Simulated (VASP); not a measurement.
HfN: transverse stress against strain

HfN (rock salt, Fm-3m, 11.653 Å³/atom and stress up to 0.09 GPa in the relaxed cell, cube axes along x, y and z) under an equal strain ε along x and y, with z held. PBE in VASP (plane waves, PAW), 600 eV, 18×18×18 Γ-centred mesh, Methfessel-Paxton smearing 0.10 eV; ions are relaxed, or left where forces stay under 0.02 eV/Å, within the symmetry of each cell. Stress is positive for a compressed cell.

Here s stands for strain and y for stress zz.

| strain (%) | stress zz (GPa) |
|---|---|
| -1.50 | 3.56 |
| -1.00 | 2.29 |
| -0.50 | 1.08 |
| 0.00 | -0.09 |
| 0.50 | -1.25 |
| 1.00 | -2.42 |
| 1.50 | -3.60 |
| 3.00 | ? |

The 7 complete rows are fitted with a straight line, y against s. Means: s 0, y -0.061. About the means, the sum of products is -16.615 and the sum of squares of s is 7.0000; the slope is their ratio. Least squares gives y = -0.061 - 2.3736·s. Residuals (row less fit): 0.061, -0.023, -0.046, -0.029, -0.002, 0.015, 0.021; standard error 0.039 (degrees of freedom: 5). The slope gives the elastic constant 2C12 = about 240 GPa.

Problem. What does the fit predict for y at s = 3.00, and how far is the calculated value from it?

Solution. y = -0.061 - 2.3736 × 3.0 = -7.182 GPa. The calculation gives -6.78 GPa, 0.402 GPa above the prediction (3.9 % of the range of y in the table, this row included). The row lies outside the fitted rows, so this is an extrapolation. From the scatter of the fitted rows alone, a prediction at this place has a standard error of 0.062 GPa, so the miss is 6.5 times that.

A polynomial of degree 2 through the 12 other runs of the series gives -6.93 there, so smooth curvature accounts for more than half of the miss; the rest can be higher terms or noise of the mesh. In a metal these values are sensitive to mesh and smearing; energies are taken to zero smearing, stresses follow the free energy. For HfN: the electron count is odd and the run is not spin-polarised, which forces a metal. Rows are the converged runs of the series near zero and its far end; series whose fitted rows scatter by over a few per cent of the range, as at a crossing or softening among them, aren't shown in this form, nor equations of state whose B0' disagrees with the runs' pressures. Most that stay on the fit to the last digits aren't either.
